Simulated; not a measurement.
The reference is Zr in the hcp (Mg type) structure (space group P6_3/mmc, No. 194; relaxed with 0.1 eV smearing).

```xyz
2
Lattice="3.2304 0.0000 0.0000 -1.6152 2.7976 0.0000 0.0000 0.0000 5.1788" Properties=species:S:1:pos:R:3 pbc="T T T"
Zr     1.6152     0.9325     3.8841
Zr     0.0000     1.8651     1.2947
```

Cartesian axes are those of the cell as printed.

All numbers come from an electronic-structure code, PBE, PAW, cutoff 420 eV, no spin-orbit coupling.

Strains are applied to the cell and any free atomic positions relax.

One change was made to it. Results:

| quantity | base | after |
|---|---|---|
| energy relative to the base (free energy F) | 0 meV/atom | +2.6 meV/atom |
| shortest interatomic distance | 3.191 Å | 3.223 Å |
| pressure (mean of the normal stresses, compression positive) | 0.0 GPa | -1.4 GPa |

Problem. What was done to the base?
A) uniaxial strain ε_zz = +2.50 %
B) uniaxial strain ε_zz = +1.50 %
C) uniaxial strain ε_zz = −0.50 %

Solution. B, uniaxial strain ε_zz = +1.50 %. For comparison, the energy relative to the base in the other runs: uniaxial strain ε_zz = −0.50 % gives +0.3 meV/atom; uniaxial strain ε_zz = +2.50 % gives +7.1 meV/atom.

Stability against distortions was not tested. All final runs are without spin polarisation.
